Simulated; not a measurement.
Take a 16-atom supercell of ZrN in the rock salt structure (space group Fm-3m, No. 225; a = 4.5523 Å) at its relaxed geometry as the base.

Level of theory: PBEsol (PAW, no spin-orbit coupling).

One neutral defect a cell, atoms relaxed at fixed cell.

One change was made to it. Results:

| quantity | base | after |
|---|---|---|
| largest displacement of a host atom from its site in the perfect cell | – | 0.16 Å |
| pressure | 0.0 GPa | 22.8 GPa |

Problem. Which change produced these results?
A) Hf on a Zr site (arrangement B)
B) Hf on a Zr site (arrangement A)
C) As on a N site

Solution. C, As on a N site. For comparison, the largest displacement of a host atom from its site in the perfect cell in the other runs: Hf on a Zr site (arrangement A) gives 0.03 Å; Hf on a Zr site (arrangement B) gives 0.03 Å.

The cell is small, so the values are those of an ordered compound at a high defect concentration; dilute-limit values will differ. All final runs are without spin polarisation. An odd electron count without spin: ZrN.
